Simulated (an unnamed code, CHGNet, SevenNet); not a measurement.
# ZrGe2 (model structure, started from the AlB2 type, P6/mmm, No. 191, 3 atoms in the cell): properties by level of theory

```tsv
level (code)	lattice constant a (Å)	lattice parameter c (Å)
CHGNet 0.3.0	4.448	3.203
SevenNet-0	4.401	3.417
SevenNet-l3i5	4.429	3.477
LDA (unnamed code)	4.281	3.418
```

Caveats: the cell moved over 20 % in volume from its start (CHGNet 0.3.0, SevenNet-0, SevenNet-l3i5). The unnamed code's density-functional and Hartree–Fock values are scalar-relativistic unless marked +SOC, with PAW data made under PBE.

Computed values are for the static lattice.

A model structure was made by putting elements into a prototype or built by hand; it is no filed structure, need not be a known phase, and can be a saddle point held by its symmetry.

The unnamed code is a first-principles code.
